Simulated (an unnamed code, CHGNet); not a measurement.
GaAsO4 (P3₁21, No. 152): properties by level of theory

```
level (code)           equilibrium lattice constant a (Å)  c axis length (Å)
---------------------  ----------------------------------  -----------------
CHGNet 0.3.0 (CHGNet)                               5.061             11.662
LDA (unnamed code)                                        4.897             11.299
PBEsol (unnamed code)                                     5.006             11.469
r²SCAN (unnamed code)                                     5.000             11.438
PBE0 (unnamed code)                                       5.084             11.492
```

Caveats: the relaxation could not lower the start's symmetry, so the cell can be a saddle point above a distorted one (CHGNet 0.3.0, LDA, PBEsol, r²SCAN, PBE0). The unnamed code's density-functional and Hartree–Fock values are scalar-relativistic unless marked +SOC, with PAW data made under PBE.

The unnamed code is a first-principles code.
